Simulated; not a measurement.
Step 2 of the relaxation of C interstitial in hcp Ti, charge 0: positions (Å) and forces (eV/Å). Level of theory: PBE, PAW (plane waves to 420 eV). 4×4×4 shifted k-points, no spin polarisation. The relaxation began from host sites. No random moves were made, so the site's symmetry is held. Other starts of this defect can end lower.

```
49
Lattice="8.8159 0.0000 0.0000 0.0000 10.1797 0.0000 0.0000 0.0000 9.3031" Properties=species:S:1:pos:R:3:forces:R:3 pbc="T T T"
Ti    -0.0443     1.7383     1.2060    0.2802   -0.2054   -0.0921
Ti    -0.0012     3.4082     3.4912   -0.0141   -0.0378    0.0005
Ti     1.4415     0.8666     3.5147    0.0641   -0.0261   -0.1164
Ti     1.4656     4.2501     1.1630   -0.0210   -0.0905    0.0399
Ti    -0.0253     1.7207     5.8052    0.0521   -0.0517    0.1151
Ti    -0.0126     3.4113     8.1359    0.0793   -0.0919   -0.0257
Ti     1.4834     0.8406     8.0819   -0.2813    0.1696    0.0012
Ti     1.4607     4.2448     5.8067   -0.0277   -0.0203   -0.0088
Ti    -0.0126     6.7684     1.1672    0.0793    0.0919    0.0257
Ti    -0.0253     8.4590     3.4979    0.0521    0.0517   -0.1151
Ti     1.4607     5.9349     3.4964   -0.0277    0.0203    0.0088
Ti     1.4834     9.3391     1.2212   -0.2813   -0.1696   -0.0012
Ti    -0.0012     6.7715     5.8118   -0.0141    0.0378   -0.0005
Ti    -0.0443     8.4415     8.0971    0.2802    0.2054    0.0921
Ti     1.4656     5.9297     8.1401   -0.0210    0.0905   -0.0399
Ti     1.4415     9.3131     5.7884    0.0641    0.0261    0.1164
Ti     2.9386     1.6820     1.2187    0.0000    0.2998    0.0099
Ti     2.9386     3.4291     3.4940    0.0000   -0.0238   -0.1234
Ti     4.4358     0.8666     3.5147   -0.0641   -0.0261   -0.1164
Ti     4.4116     4.2501     1.1630    0.0210   -0.0905    0.0399
Ti     2.9386     1.7337     5.7879    0.0000   -0.0817    0.1180
Ti     2.9386     3.4518     8.0959    0.0000   -0.2937    0.0963
Ti     4.3939     0.8406     8.0819    0.2813    0.1696    0.0012
Ti     4.4166     4.2448     5.8067    0.0277   -0.0203   -0.0088
Ti     2.9386     6.7280     1.2072    0.0000    0.2937   -0.0963
Ti     2.9386     8.4460     3.5152    0.0000    0.0817   -0.1180
Ti     4.4166     5.9349     3.4964    0.0277    0.0203    0.0088
Ti     4.3939     9.3391     1.2212    0.2813   -0.1696   -0.0012
Ti     2.9386     6.7507     5.8091    0.0000    0.0238    0.1234
Ti     2.9386     8.4977     8.0844    0.0000   -0.2998   -0.0099
Ti     4.4116     5.9297     8.1401    0.0210    0.0905   -0.0399
Ti     4.4358     9.3131     5.7884   -0.0641    0.0261    0.1164
Ti     5.9216     1.7383     1.2060   -0.2802   -0.2054   -0.0921
Ti     5.8784     3.4082     3.4912    0.0141   -0.0378    0.0005
Ti     7.3466     0.8400     3.4980    0.0000   -0.0355    0.0058
Ti     7.3466     4.2520     1.1726    0.0000    0.0750   -0.0046
Ti     5.9026     1.7207     5.8052   -0.0521   -0.0517    0.1151
Ti     5.8898     3.4113     8.1359   -0.0793   -0.0919   -0.0257
Ti     7.3466     0.8630     8.1447    0.0000   -0.1002   -0.0524
Ti     7.3466     4.2438     5.8095    0.0000    0.0446   -0.0064
Ti     5.8898     6.7684     1.1672   -0.0793    0.0919    0.0257
Ti     5.9026     8.4590     3.4979   -0.0521    0.0517   -0.1151
Ti     7.3466     5.9359     3.4936    0.0000   -0.0446    0.0064
Ti     7.3466     9.3168     1.1584    0.0000    0.1002    0.0524
Ti     5.8784     6.7715     5.8118    0.0141    0.0378   -0.0005
Ti     5.9216     8.4415     8.0971   -0.2802    0.2054    0.0921
Ti     7.3466     5.9278     8.1305    0.0000   -0.0750    0.0046
Ti     7.3466     9.3398     5.8050    0.0000    0.0355   -0.0058
C      2.9386     0.0000     0.0000    0.0000    0.0000    0.0000
```

The cell's energy here lies 0.079 eV above the relaxed end, reached after 6 steps.
